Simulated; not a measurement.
The parent structure is AlN in the wurtzite structure (space group P6_3mc, No. 186; a = 3.1067 Å, c = 4.9785 Å). Axes: x lies along a and z along c of the hexagonal cell.

Calculations: plane-wave PAW DFT at the r2SCAN level (unnamed code 500 eV), no spin-orbit coupling.

Free-standing slabs (4 atom(s) a layer) normal to the y axis with 15 Å of vacuum; in-plane cell held at bulk.

A slab of 2 layers was cut from it and its atoms were relaxed (k-mesh 11 × 7 × 1, which limits how finely the band edges are located). Results, with the bulk crystal as base:

```csv
quantity,base,after
gap character,–,"indirect, k = (0.182, 0, 0) in the run's primitive reciprocal basis → Γ"
band gap,4.88 eV,3.07 eV
shortest interatomic distance,1.888 Å,1.764 Å
```

No phonon test of stability was made. k-point labels follow each cell's own Brillouin zone.
